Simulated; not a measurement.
PbTe under a change: biaxial strain +1.67 %, plane normal [111], relaxed out of plane

The parent structure is PbTe in the rock salt structure (space group Fm-3m, No. 225; a = 6.3796 Å). Axes: x, y, z lie along the cube axes.

Modification: biaxial strain +1.67 %, plane normal [111], relaxed out of plane (Cartesian); in-plane vectors clamped, the third vector and the atoms free.

Computed with an electronic-structure code, LDA, PAW, cutoff 420 eV, spin-orbit coupling left out. k-mesh 9×9×9 (Γ-centred); smearing 0.05 eV (Fermi–Dirac).

| quantity | base | changed | shift |
|---|---|---|---|
| volume per atom | 32.46 Å³ | 32.94 Å³ | +0.48 Å³ |
| space group | Fm-3m (No. 225) | R-3m (No. 166) | – |
| shortest interatomic distance | 3.190 Å | 3.206 Å | +0.0165 Å |
| energy relative to the base (free energy F) | 0 meV/atom | +3.6 meV/atom | +3.6 meV/atom |
| pressure (mean of the normal stresses, compression positive) | 0.00 GPa | -0.71 GPa | -0.71 GPa |
| band gap | 0.57 eV | 0.37 eV | -0.20 eV |
| gap character | – | indirect, L → T | – |
| electron mass | 0.24 mₑ along k, 0.095 mₑ across (at L) | 0.28 mₑ along k, 0.093 mₑ across (at T) | – |
| out-of-plane strain | – | -1.83 % | – |
| ratio −ε⊥/ε∥ | – | 1.09 | – |
| mean in-plane stress (compression positive) | – | -1.1 GPa | – |

Final structure (turned so that z lies along the plane normal):

```
PbTe
1.0
    4.58639     0.00000     0.00000
    2.29319     3.97193     0.00000
    2.29319    -1.32398     3.61593
Te Pb
1 1
Direct
  0.00000   0.50000   0.50000
  0.00000   0.00000   0.00000
```

With Pb and Te present, leaving out spin-orbit coupling can change the band edges. Masses are band curvatures over ±0.01 Å⁻¹ around the edge. Along k means along the line from Γ to the band edge. Whether these cells are dynamically stable was not tested. Labels are those of the standard path for the cell's own space group.
